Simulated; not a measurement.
Input:

Host crystal: rock-salt TiN, a metal or without a clear band gap (PBE).

End structure of H on the 1x1 (111) surface of rock-salt TiN (cut with top plane N), one in a 2x2 cell, started at the site 'top N':

```yaml
crystal:
  lattice:
    - [6.00603, 0.00000, 0.00000]
    - [-3.00301, 5.20137, 0.00000]
    - [0.00000, 0.00000, 26.50000]
  atoms:
    - { symbol: N, position: [0.33333, 0.16667, 0.37010] }
    - { symbol: N, position: [0.33333, 0.66667, 0.37010] }
    - { symbol: N, position: [0.83333, 0.16667, 0.37010] }
    - { symbol: N, position: [0.83333, 0.66667, 0.37010] }
    - { symbol: Ti, position: [0.16667, 0.33333, 0.39923] }
    - { symbol: Ti, position: [0.16667, 0.83333, 0.39923] }
    - { symbol: Ti, position: [0.66667, 0.33333, 0.39923] }
    - { symbol: Ti, position: [0.66667, 0.83333, 0.39923] }
    - { symbol: N, position: [0.00000, 0.00000, 0.45713] }
    - { symbol: N, position: [0.00000, 0.50000, 0.45713] }
    - { symbol: N, position: [0.50000, 0.00000, 0.45713] }
    - { symbol: N, position: [0.50000, 0.50000, 0.45713] }
    - { symbol: Ti, position: [0.33333, 0.16667, 0.50042] }
    - { symbol: Ti, position: [0.33298, 0.66649, 0.49940] }
    - { symbol: Ti, position: [0.83351, 0.16702, 0.49940] }
    - { symbol: Ti, position: [0.83351, 0.66649, 0.49940] }
    - { symbol: N, position: [0.16753, 0.33247, 0.54485] }
    - { symbol: N, position: [0.16753, 0.83507, 0.54485] }
    - { symbol: N, position: [0.66493, 0.33247, 0.54485] }
    - { symbol: N, position: [0.66667, 0.83333, 0.54551] }
    - { symbol: Ti, position: [0.99086, 0.99543, 0.59881] }
    - { symbol: Ti, position: [0.00000, 0.50000, 0.60019] }
    - { symbol: Ti, position: [0.50457, 0.99543, 0.59881] }
    - { symbol: Ti, position: [0.50457, 0.50914, 0.59881] }
    - { symbol: N, position: [0.33333, 0.16667, 0.63353] }
    - { symbol: N, position: [0.33608, 0.66804, 0.63047] }
    - { symbol: N, position: [0.83196, 0.16392, 0.63047] }
    - { symbol: N, position: [0.83196, 0.66804, 0.63047] }
    - { symbol: H, position: [0.33333, 0.16667, 0.67221] }
```

Set-up: 29 atoms, 6.9 Å thick at the start under the adsorbate (thin: gaps and levels are the slab's own); mesh 5x5x1; 0.1 eV smearing; dipole correction on; 12 atoms held, the rest relaxed; symmetry of the start imposed; no spin, no spin-orbit, no U, no dispersion correction. At the end it is bonded to N. In PBE it is, or lies within 0.03 eV of, the lowest of the starts that converged.

A negative adsorption energy means that the adsorbate is more stable on the surface than in its reference.

Problem. Predict the change of the step from the bottom to the top vacuum level, against the clean slab from PBE.

Solution. -1.51 eV

Problem. What adsorption energy against ½ H2(g) does PBE give?

Solution. -1.06 eV

Problem. Give the work function of the top face at the level PBE.

Solution. 5.14 eV
